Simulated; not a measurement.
Here is the system:

End structure of the (211) surface of TaP in its 1x1 cell (cut with top plane P + Ta, bottom plane P), outermost plane spacing 0.25 Å in the ideal cut:

```xyz
32
Lattice="6.1725 0.0000 0.0000 -2.7059 6.9536 0.0000 0.0000 0.0000 27.5000" Properties=species:S:1:pos:R:3 pbc="T T T"
P      1.4742     0.8857     7.9584
Ta     3.9948     5.7174     8.7636
Ta     1.8332     3.0212     8.9901
P      4.8190     0.3923     9.0306
P      0.0704     4.7814     9.3159
Ta     4.7982     2.7651     9.9927
Ta     2.6044     0.2993    10.2688
P      3.0501     4.4101    10.6319
P      0.8246     2.0062    10.9973
Ta     3.0074     6.8223    11.4086
Ta     0.8351     4.3792    11.8040
P      3.9311     1.5852    12.0551
P     -0.9484     6.0850    12.4053
Ta     3.9248     3.9771    12.9452
Ta     1.7380     1.5214    13.3137
P      2.1453     5.6939    13.5394
P     -0.0151     3.2469    13.9430
Ta     4.8321     1.1398    14.3909
Ta    -0.0837     5.6531    14.7497
P      3.0453     2.8339    15.0366
P      0.8504     0.3846    15.4264
Ta     3.0035     5.2153    15.8874
Ta     0.8570     2.7617    16.3192
P      1.2103     6.9391    16.4484
P     -0.9549     4.4865    16.8151
Ta     4.0173     2.3311    17.2915
Ta    -0.8942     6.8644    17.7586
P      2.3271     4.0731    18.1385
P     -0.0344     1.5973    18.5846
Ta     1.9451     6.5075    18.6853
Ta     0.0353     4.1157    18.9482
P      2.6689    -0.7173    20.1206
```

Model: 32-atom slab, P16Ta16, 11.5 Å thick at the start, 7x6x1 mesh, Fermi-Dirac 0.1 eV, dipole correction, all atoms relaxed; no symmetry held; no spin, no spin-orbit, no U.

Task: Estimate the work function of the top face that PBE returns for this input.

Result: 4.56 eV

Task: What is the computed surface energy (mean of two unlike faces) (PBE)?

Result: 2.46 J/m²
